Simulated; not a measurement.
# GaP under a change: Li interstitial (started 2.25 Å from the nearest host atom), symmetric start

Base system: an 8-atom supercell of GaP in the zinc blende structure (space group F-43m, No. 216; a = 5.506 Å) at its relaxed geometry.

Perturbation: one Li atom is added in an open site, starting 2.25 Å from the nearest host atom, atoms relaxed at fixed cell.

Calculations: DFT with PBE, PAW potentials and a 420 eV plane-wave cutoff, no SOC, earlier PAW set. k-mesh 5×5×5 (Γ-centred); smearing 0.01 eV (Fermi–Dirac).

The final site of the added atom amounts to 4 P at 2.41 Å and 6 Ga at 2.75–2.76 Å.

Final structure:

```
LiGa4P4
1.0
   -5.50645     0.00000     0.00000
    0.00000     0.00000     5.50645
    0.00000     5.50645     0.00000
P Ga Li
4 4 1
Direct
  0.26190   0.75608   0.76190
  0.75671   0.75671   0.25671
  0.75608   0.26190   0.76190
  0.26190   0.26190   0.25608
  0.00911   0.00911   0.00907
  0.50907   0.00911   0.50911
  0.50942   0.50942   0.00942
  0.00911   0.50907   0.50911
  0.01001   0.01001   0.51001
```

Cost of the whole job for the changed cell (relaxation, final SCF and bands): very roughly 4 core-minutes.

Other magnetic orders, which the real material may have, were not ruled out. The cell is small, so the values are those of an ordered compound at a high defect concentration; dilute-limit values will differ. The defect started on the symmetric site and kept its symmetry, so it may sit on a saddle. Seeded moments were not kept for Li interstitial (started 2.25 Å from the nearest host atom). The real GaP has an indirect gap at ambient pressure; PBE orders its close-lying valleys differently. The defect cell is spin-polarised and ends with 0.0 μB.
